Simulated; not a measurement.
Cost and result by functional for the adsorption energy of OH on the 1x1 (100) surface of rock-salt TiC (cut with top plane C + Ti), one in a 2x2 cell, started at the site 'top Ti', in the program (plane waves, PAW). Single points on the PBE structure, on one kind of machine; costs are rough ratios of the slab run's core time (references not counted) to the cheapest single point. r2SCAN's cost holds its higher cutoff (500 against 420 eV). Differences are taken against r2SCAN for comparison alone: no measured value is at hand, so the table doesn't rank accuracy.

Host crystal: rock-salt TiC, a metal or without a clear band gap (PBE).

Set-up: 34 atoms, 6.6 Å thick at the start under the adsorbate (thin: gaps and levels are the slab's own); mesh 5x5x1; 0.1 eV smearing; dipole correction on; 16 atoms held, the rest relaxed; held to the start's symmetry, so lower structures may exist; spin-polarised, no spin-orbit, no U, no dispersion correction. The starting moment vanished. At the end it is bonded to Ti. In PBE it is, or lies within 0.03 eV of, the lowest of the starts that converged. These notes are the PBE run's. r2SCAN: The program's check for a lower electronic state was not made. Adsorption energies are against H2O(g) − ½ H2(g). A negative adsorption energy means that the adsorbate is more stable on the surface than in its reference.

```
functional                     relative cost  adsorption energy (eV)  less r2SCAN (eV)
-----------------------------  -------------  ----------------------  ----------------
RPBE                                       1                    0.65              0.24
r2SCAN                                     2                    0.41              0.00
PBE (the relaxed run's value)              –                    0.57              0.16
```

The values span 0.24 eV, while the single points' costs differ by a factor of roughly 2. Differences are of unrounded values.

The program is an electronic-structure code.
